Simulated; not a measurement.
An input (PBEsol (PAW, without spin-orbit coupling)):

Input:
```yaml
crystal:
  lattice:
    - [0, 2.8604818951, 2.8604818951]
    - [2.8604818951, 0, 2.8604818951]
    - [2.8604818951, 2.8604818951, 0]
  atoms:
    - { symbol: V, position: [0, 0, 0] }
    - { symbol: S, position: [0.25, 0.25, 0.25] }
    - { symbol: S, position: [0.75, 0.75, 0.75] }
basis: { ecutwfc: 420, ecutrho_ratio: 4, xc_grid: 2, fft_grid_basis: typed }
kpoints: { mp_grid: { grid: [14, 14, 14] } }
hamiltonian:
  xc: pbesol
  dispersion: none
  pseudopotentials: { kind: paw }
scf: { occupations: { method: fermi_dirac, width: 0.05 }, convergence: { dr2_threshold: 0.0000000003 } }
output: { forces: true, stress: true }
checkpoint: { write: state.ck, write_every: 1000 }
```

**Question.** Which symmetry and how many k-points will the program report, and about how many plane waves at Γ?

**Answer.** Space group Fm-3m (ITA 225) with 48 operations, k-points 104 of 2744, and 941 plane waves at Γ.

Stability against distortions to lower symmetry was not tested. The final runs are not spin-polarised. The cell is VS₂ in the fluorite structure (space group Fm-3m, No. 225; ferromagnetic; a hypothetical phase, not in the database extracts checked), after this change: non-magnetic.
